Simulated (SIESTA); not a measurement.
## Short convergence ladders for ZnSnSb₂ (Pmm2, 4 atoms in the cell)

```yaml
crystal:
  lattice:
    - [4.49910, 0.00000, 0.00000]
    - [0.00000, 4.49910, 0.00000]
    - [0.00000, 0.00000, 6.29437]
  atoms:
    - { symbol: Zn, position: [0.00000, 0.00000, 0.00794] }
    - { symbol: Sn, position: [0.50000, 0.50000, 0.50000] }
    - { symbol: Sb, position: [0.00000, 0.50000, 0.22240] }
    - { symbol: Sb, position: [0.50000, 0.00000, 0.77760] }
```

Base method: LDA PW92, numerical atomic orbitals DZP, PseudoDojo LDA standard norm-conserving potentials (rewritten from UPF to PSML) in SIESTA 5.4.2.

Base settings: XC.functional = LDA; XC.authors = PW92; potentials = PseudoDojo LDA standard; PAO.BasisSize = DZP; PAO.EnergyShift = 0.005 Ry; MeshCutoff = 350 Ry; kgrid.MonkhorstPack = 4 4 3; OccupationFunction = FD; ElectronicTemperature = 1160.45 K; MaxSCFIterations = 150.

Core times come from one kind of shared machine, to one figure; runs under 30 s give none.

**The k-point mesh**

Only quantities that move along the ladder and can be compared are tabulated.

| kgrid.MonkhorstPack | free energy less the last step's (meV/atom) | pressure (GPa) | largest difference of a force vector from the last step's (eV/Å) | core time / last (rough) |
|---|---|---|---|---|
| 1 1 1 | 2836.10 | 22.20 | 1.539 | 0.3 |
| 2 2 1 | 337.39 | 1.65 | 0.413 | 0.4 |
| 2 2 2 | 336.50 | 1.03 | 0.053 | 0.3 |
| 3 3 3 | 83.87 | -1.82 | 0.055 | 0.4 |
| 4 4 3 | 22.10 | -2.28 | 0.023 | 0.2 |
| 6 6 4 | 1.31 | -2.47 | 0.006 | 0.4 |
| 13 13 9 | 0.00 | -2.50 | 0.000 | 1 |

Coarsest kgrid.MonkhorstPack that holds the forces within 0.02 eV/Å of the last step, with all finer ones: 6 6 4, at about 0.4 of the last step's time; the step before is off by 0.023 eV/Å.

Coarsest kgrid.MonkhorstPack that holds the pressure within 1 GPa of the last step, with all finer ones: 3 3 3, at about 0.4 of the last step's time; the step before is off by 3.5 GPa.

Coarsest kgrid.MonkhorstPack that holds the free energy within 5 meV/atom of the last step, with all finer ones: 6 6 4, at about 0.4 of the last step's time; the step before is off by 22 meV/atom.

Two neighbours can agree and both be off: 2 2 1 and 2 2 2 differ by 0.90 meV/atom in the free energy, yet lie about 340 meV/atom from the last step.

**The k-point mesh at a smearing width of 0.02 eV**

In this ladder: ElectronicTemperature = 232.09 K.

Only quantities that move along the ladder and can be compared are tabulated.

| kgrid.MonkhorstPack | free energy less the last step's (meV/atom) | pressure (GPa) | largest difference of a force vector from the last step's (eV/Å) | core time / last (rough) |
|---|---|---|---|---|
| 3 3 2 | 60.69 | -1.77 | 0.116 | 0.1 |
| 4 4 3 | 23.53 | -2.33 | 0.044 | 0.10 |
| 6 6 4 | 1.27 | -2.48 | 0.022 | 0.2 |
| 8 8 6 | 0.35 | -2.53 | 0.008 | 0.2 |
| 17 17 13 | 0.00 | -2.52 | 0.000 | 1 |

Coarsest kgrid.MonkhorstPack that holds the free energy within 1 meV/atom of the last step, with all finer ones: 8 8 6, at about 0.2 of the last step's time; the step before is off by 1.3 meV/atom.

Coarsest kgrid.MonkhorstPack that holds the forces within 0.02 eV/Å of the last step, with all finer ones: 8 8 6, at about 0.2 of the last step's time; the step before is off by 0.022 eV/Å.

Coarsest kgrid.MonkhorstPack that holds the pressure within 0.5 GPa of the last step, with all finer ones: 4 4 3, at about 0.10 of the last step's time; the step before is off by 0.75 GPa.

**The k-point mesh at a smearing width of 0.3 eV**

In this ladder: ElectronicTemperature = 3481.36 K.

Only quantities that move along the ladder and can be compared are tabulated.

| kgrid.MonkhorstPack | free energy less the last step's (meV/atom) | pressure (GPa) | largest difference of a force vector from the last step's (eV/Å) | core time / last (rough) |
|---|---|---|---|---|
| 3 3 2 | 48.88 | -1.50 | 0.048 | 0.1 |
| 4 4 3 | 15.81 | -1.95 | 0.053 | 0.1 |
| 6 6 4 | 0.99 | -2.16 | 0.015 | 0.1 |
| 8 8 6 | 0.06 | -2.18 | 0.004 | 0.2 |
| 17 17 13 | 0.00 | -2.18 | 0.000 | 1 |

Coarsest kgrid.MonkhorstPack that holds the free energy within 0.5 meV/atom of the last step, with all finer ones: 8 8 6, at about 0.2 of the last step's time; the step before is off by 0.99 meV/atom.

Coarsest kgrid.MonkhorstPack that holds the pressure within 0.1 GPa of the last step, with all finer ones: 6 6 4, at about 0.1 of the last step's time; the step before is off by 0.23 GPa.

Coarsest kgrid.MonkhorstPack that holds the forces within 0.01 eV/Å of the last step, with all finer ones: 8 8 6, at about 0.2 of the last step's time; the step before is off by 0.015 eV/Å.

On the base run: the starting cell comes from a database of computed structures (which also holds hypothetical and non-ambient phases and stackings), without a prior relaxation at this level. Its lattice was rescaled by up to half a per cent. One atom was moved a little off its site on purpose. Values carry the incompleteness of an atom-centred basis.
